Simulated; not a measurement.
Take PbTe in the rock salt structure (space group Fm-3m, No. 225; a = 6.442 Å) as the base.

One thing is altered: S takes the place of Te on all its sites, then cell and atoms are relaxed.

Levels (PAW): PBEsol (420 eV, spin-orbit coupling left out); HSE06 (420 eV, no spin-orbit coupling).

The geometry is relaxed with PBEsol.

```
Property           Value
---------------  -------
PBEsol band gap  0.19 eV
```

How does going to HSE06 change the band gap?

The band gap goes up by 0.53 eV, from 0.19 eV to 0.72 eV.

Single points use the geometry relaxed with PBEsol. HSE06 gaps are upper bounds (no full band path). With Pb present, leaving out spin-orbit coupling can change the band edges. No phonon test of stability was made. A zero or small gap of PbS can be the functional's error rather than a property of the material.
